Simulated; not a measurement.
**Unnamed-code run on MgF₂ (P2, 6 atoms in the cell): self-consistent single point**

Level of theory: PBEsol, default PAW files made with PBE (plane waves; the unnamed code).

Input:

Unnamed-code input:
```yaml
# MgF2
crystal:
  lattice:
    - [4.667200, 0.000000, 0.000000]
    - [0.000000, 4.758625, 0.000000]
    - [0.000000, 0.000000, 3.107792]
  atoms:
    - { symbol: Mg, position_ang: [2.333600, 2.379313, 1.603897] }
    - { symbol: Mg, position_ang: [0.000000, 0.000000, 0.000000] }
    - { symbol: F, position_ang: [3.667626, 0.855696, 1.553896] }
    - { symbol: F, position_ang: [0.999574, 3.902929, 1.553896] }
    - { symbol: F, position_ang: [1.334026, 1.523617, 0.000000] }
    - { symbol: F, position_ang: [3.333174, 3.235008, 0.000000] }
basis:
  ecutwfc: 420.0
kpoints:
  mp_grid: { grid: [4, 4, 7] }
hamiltonian:
  xc: pbesol
  pseudopotentials: { kind: paw }
scf:
  occupations: { method: fermi_dirac, width: 0.05 }
output:
  forces: true
  eigenvalues: true
  stress: true
```

The program printed (abridged):

```
WARN dft: RAYON_NUM_THREADS=1 ignored (pool sized by the plan → 1); use --threads N
Pseudopotentials: kind: paw
Pseudopotential: Mg, paw, valence charge 10
Pseudopotential: F, paw, valence charge 7
Crystal: 6 atoms, lattice volume = 69.022 Å³
Basis set: ecut = 420 eV, 1367 PW (Γ), exchange–correlation on 64×64×48 points (8 copies of the dense FFT grid, shifted against one another)
Bands: 30, of which v1, the nominal top of the filled ones, is band 24 counted from 1 (23 counted from 0)
Symmetry: 2 space group operations
Space group: P2 (ITA 3), of the structure as read, at distance tolerance 4.1e-5 Å
k-points: 40 of 112 (time reversal used)
PAW frozen core: Mg, regenerated for the run's functional, and the local potential with it
PAW frozen core: F, regenerated for the run's functional, and the local potential with it
Initial density: superposition of atomic densities (neutral atoms: chi_scale 0, normalization atom), corrected by the library's trained network
Initial wavefunctions: pseudopotential atomic-orbital guess
Eigensolver: davidson
Functional: x = pbesol(κ = 0.804, μ = 0.12345679012345678), c = pbesol(β = 0.046)
SCF iter   1: F=—  HF=-7035.847321 eV  |F-HF|=—  |Δ(HF+E_count)|=         —  Δρ=1.41e-2  dr2=8.26e-2  ethr=1.77e-3  ⟨swp⟩=6.0  Hψ=5369  notcnv=0  defer=2
all-band conjugate gradients solve this SCF's bands
preconditioner: auto → Resta (q_TF=auto, 2.568 Å⁻¹)
SCF iter   2: F=—  HF=-7035.821223 eV  |F-HF|=—  |Δ(HF+E_count)|=   2.61e-2  Δρ=2.06e-3  dr2=8.72e-4  ethr=1.72e-4  ⟨swp⟩=2.1  Hψ=2223  notcnv=0  defer=77
SCF iter   3: F=—  HF=-7035.821076 eV  |F-HF|=—  |Δ(HF+E_count)|=   1.47e-4  Δρ=7.48e-4  dr2=2.40e-4  ethr=1.82e-6  ⟨swp⟩=2.5  Hψ=1984  notcnv=0  defer=77
SCF iter   4: F=—  HF=-7035.821142 eV  |F-HF|=—  |Δ(HF+E_count)|=   6.53e-5  Δρ=2.11e-4  dr2=1.98e-5  ethr=5.01e-7  ⟨swp⟩=2.0  Hψ=2077  notcnv=0  defer=77
SCF iter   5: F=—  HF=-7035.821175 eV  |F-HF|=—  |Δ(HF+E_count)|=   3.33e-5  Δρ=2.41e-5  dr2=4.29e-7  ethr=4.12e-8  ⟨swp⟩=3.0  Hψ=2183  notcnv=0  defer=77
SCF iter   6: F=-7035.821175 eV  HF=-7035.821175 eV  |F-HF|=3.08e-9  |Δ(HF+E_count)|=   3.47e-7  Δρ=4.22e-6  dr2=1.17e-8  ethr=2.08e-10  ⟨swp⟩=8.3  Hψ=5132  notcnv=0
SCF 1 converged in 6 iterations: F = -7035.821175 eV  dr2 = 1.17e-8
SCF converged after 6 iterations
Free energy (F): -7035.821175 eV
Harris-Foulkes:  -7035.821175 eV  (|F-HF|=3.08e-9)
Internal energy: -7035.821175 eV  (E = F + TS)
E sigma→0 (E₀):  -7035.821175 eV
Fermi energy:    5.112507 eV
--- Per-component energies (eV) ---
  E_band       = -843.538087
  E_kinetic    = 981.279125
  E_local      = -5389.740542  (includes V_loc(G=0)·N_el)
  E_nonlocal   = 486.358439
  E_hartree    = 1939.400656
  E_xc         = -373.795980
  E_vxc        = -482.559072  (∫ρ·V_xc dr)
  E_paw        = -1337.882197  (= ΣΔE_a)
  E_vpaw       = -317.681939  (= ΣTr[D̂ρ^β])
  E_aug_tail   = 0.008349  (compensation charges beyond the density's cutoff)
  E_ewald      = -3341.736520
  E_core_change = 0.287495  (= ΣΔE_core)
  E_smearing   = -0.000000  (= −TS)
  E_closure    = 0.000000  (closes the sum)
  Σ components = -7035.821175   (vs F -7035.821175, Δ=0.00e0)
--- Forces (eV/Å), atoms counted from 1 ---
  atom   1  Mg     0.00000000     0.00000000    -0.34575050
  atom   2  Mg     0.00000000     0.00000000     0.00991493
  atom   3  F      0.12435548    -0.00082976     0.01636399
  atom   4  F     -0.12435548     0.00082976     0.01636399
  atom   5  F      0.10859125    -0.01222919     0.15155377
  atom   6  F     -0.10859125     0.01222919     0.15155377
  max |Σ_I F_I| component: 5.15e-8 eV/Å
--- Stress (GPa, compression-positive) ---
       -4.265916       0.078385       0.000000
        0.078385      -4.416859       0.000000
        0.000000       0.000000      -4.746615
  P = ⅓ Tr σ = -4.4765 GPa (-44.765 kbar)
  The stress holds the Pulay correction. Without it, at fixed plane waves, as pw.x and ABINIT print it: P = -5.1837 GPa
--- Band table (eV; the first three rows and the last of 40) ---
  k-point 0: bands = ["-68.8546", "-68.8506", "-35.8202", "-35.8170", "-35.7973", "-35.7940", "-35.7932", "-35.7890", "-18.5973", "-17.8674", "-17.8456", "-17.8056", "-2.0500", "-0.4882", "-0.3239", "0.0217", "0.0345", "0.0563", "0.6664", "0.7003", [...]
  k-point 1: bands = ["-68.8542", "-68.8503", "-35.8184", "-35.8152", "-35.7999", "-35.7971", "-35.7959", "-35.7938", "-18.5306", "-17.8557", "-17.8358", "-17.8136", "-1.9280", "-0.3674", "-0.2594", "-0.1397", "-0.0132", "0.0790", "0.5084", [...]
  k-point 2: bands = ["-68.8535", "-68.8496", "-35.8148", "-35.8144", "-35.8112", "-35.8110", "-35.7970", "-35.7935", "-18.3567", "-17.8546", "-17.8285", "-17.8144", "-1.6052", "-0.4967", "-0.2801", "-0.1645", "0.0012", "0.0563", "0.0866", "0.2658", [...]
  k-point 39: bands = ["-68.8529", "-68.8490", "-35.8267", "-35.8235", "-35.8112", "-35.8075", "-35.7973", "-35.7935", "-18.0025", "-17.9991", "-17.8495", "-17.8461", "-1.7142", "-1.6931", "-0.9738", "-0.9725", "0.4085", "0.4488", "0.4801", [...]
```

The run converged in 6 iterations.

The starting cell comes from a database of computed structures (which also holds hypothetical and non-ambient phases and stackings), without a prior relaxation at this level. Its lattice was rescaled by up to half a per cent. One atom was moved a little off its site on purpose. With a pressure of about -4 GPa the cell is away from its equilibrium volume at this level. The unnamed code's pressure includes its estimate of the finite-basis (Pulay) stress. Without the estimate this run gives -5.18 GPa.
